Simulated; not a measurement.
Hypothetical CsCl type LaP, response to strain

Base system: LaP in the CsCl type structure (space group Pm-3m, No. 221; a = 3.6493 Å; a hypothetical phase, not in the database extracts checked; relaxed with 0.1 eV smearing). Axes: x, y, z lie along the cube axes.

Strains are applied to the cell and any free atomic positions relax; under biaxial strain the out-of-plane vector relaxes too.

Level of theory: r2SCAN, PAW, cutoff 500 eV, scalar-relativistic without spin-orbit coupling.

Notes on the quantities. pressure: mean of the normal stresses, compression positive; energy relative to the base: free energy F.

| change | pressure | energy relative to the base | shortest interatomic distance |
|---|---|---|---|
| base | 0.0 GPa | 0 meV/atom | 3.160 Å |
| biaxial strain −0.79 %, plane normal [001], relaxed out of plane | 1.0 GPa | +1.7 meV/atom | 3.148 Å |
| biaxial strain +0.86 %, plane normal [111], relaxed out of plane | 0.3 GPa | -0.8 meV/atom | 3.097 Å |
| isotropic strain −3.52 % | 10.3 GPa | +73 meV/atom | 3.049 Å |
| isotropic strain +1.42 % | -3.0 GPa | +10 meV/atom | 3.205 Å |
| isotropic strain +2.59 % | -5.1 GPa | +33 meV/atom | 3.242 Å |
| isotropic strain +2.92 % | -5.7 GPa | +42 meV/atom | 3.253 Å |
| uniaxial strain ε_xx = +3.75 % | -2.8 GPa | +17 meV/atom | 3.200 Å |
| uniaxial strain ε_zz = +1.02 % | -0.8 GPa | +1.3 meV/atom | 3.171 Å |

Whether these cells are dynamically stable was not tested. The final runs are not spin-polarised. Under biaxial strain +0.86 %, plane normal [111], relaxed out of plane the cell ends below the base's energy or with stress of the wrong sign: the atoms slid into a distortion or the cell is elastically unstable, so the base is not a stable minimum at this level.
